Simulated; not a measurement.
Point defect P_Cu in fcc Cu

These are PBE, PAW (plane waves to 420 eV) values and carry that method's errors. Set-up: 32-site cell; 6×6×6 shifted k-points; start: the Cu site; no Hubbard U; finite-size errors of tenths of an eV; the relaxation kept the symmetry of the starting site.

Neighbours after relaxation, in Å: of the P atom: Cu 2.57, Cu 2.57, Cu 2.57, Cu 2.57, Cu 2.57, Cu 2.57, Cu 2.57, Cu 2.57 (the shell may go on).

Formation energies E_f are those of the neutral cell. Chemical conditions: host crystal and elements as references (Δμ(Cu) = 0.00 eV, Δμ(P) = 0.00 eV; P taken from its element, since no compound that bounds it was computed at this level; only phases computed here count, gases as isolated molecules at 0 K). Reference phases: Cu: fcc Cu, P: black phosphorus.

| charge | moment (μB) | point group | largest move off a lattice site (Å) | E_f, host crystal and elements as references (eV) |
|---|---|---|---|---|
| 0 | not spin-polarised | Oh | 0.00 | 0.12 |

Point groups are those of the whole cell at tolerances of 0.03 and 0.1 Å ("near" where only the looser one holds); none is given for unsettled states.

All states together cost about 4 core-minutes (a rough figure).
